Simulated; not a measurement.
PtAl2: energy against volume

PtAl2 (fluorite, Fm-3m, 17.523 Å³/atom at rest, cube axes along x, y and z) under an equal strain ε along all three axes. PBE in a plane-wave DFT program (PAW, default set), 420 eV, 17×17×17 Γ-centred mesh, Fermi-Dirac smearing 0.10 eV; ions are relaxed within the symmetry of each cell.

Here V stands for volume and E for E less E0.

```csv
volume (Å³/atom),E less E0 (meV/atom),pressure (GPa)
15.993,?,?
16.493,27.02,8.97
16.746,14.88,6.48
17.003,6.45,4.17
17.261,1.55,2.01
17.523,0.00,0.00
17.787,1.64,-1.87
18.054,6.29,-3.61
18.323,13.80,-5.22
18.596,24.03,-6.71
```

The 9 complete rows are fitted with the third-order Birch-Murnaghan form, a cubic in V^(-2/3), E against V. With u = V^(-2/3) - 0.148, the rows have u = 0.006336, 0.004777, 0.003234, 0.001723, 0.000227, -0.001243, -0.002694, -0.004119, -0.005531. Least squares gives E = 0.054 - 379.2·u + 722901·u² + 1362842·u³. Residuals (row less fit): 0.001, -0.008, 0.016, -0.004, -0.005, 0.000, -0.005, 0.014, -0.006; standard error 0.011 (degrees of freedom: 5). Its minimum lies at u = 0.000262, so V0 = (0.148262)^(-3/2) = 17.52. There d²E/du² = 1448000, so B0 = (4/9) × 17.52^(-7/3) × 1448000 × 0.160218 = 129 GPa (the last factor turns the table's units into GPa).

**Question.** What does the fit predict for E at V = 15.993, and how far is the calculated value from it?

**Answer.** u = 0.009536, so E = 0.054 - 379.2 × 0.009536 + 722901 × 0.009536² + 1362842 × 0.009536³ = 63.357 meV/atom. The calculation gives 63.21 meV/atom, 0.147 meV/atom below the prediction (0.2 % of the range of E in the table). The row lies outside the fitted rows, so this is an extrapolation. From the scatter of the fitted rows alone, a prediction at this place has a standard error of 0.053 meV/atom, so the miss is 2.8 times that. The fit uses the volumes as rounded in the table, and much of both the scatter and the miss comes from that rounding, which the extrapolation magnifies.

In a metal these values are sensitive to mesh and smearing; energies are taken to zero smearing, stresses follow the free energy. Other structures, which can take over under pressure, weren't tried. Rows are the converged runs of the series near zero and its far end; series whose fitted rows scatter by over a few per cent of the range, as at a crossing or softening among them, aren't shown in this form.
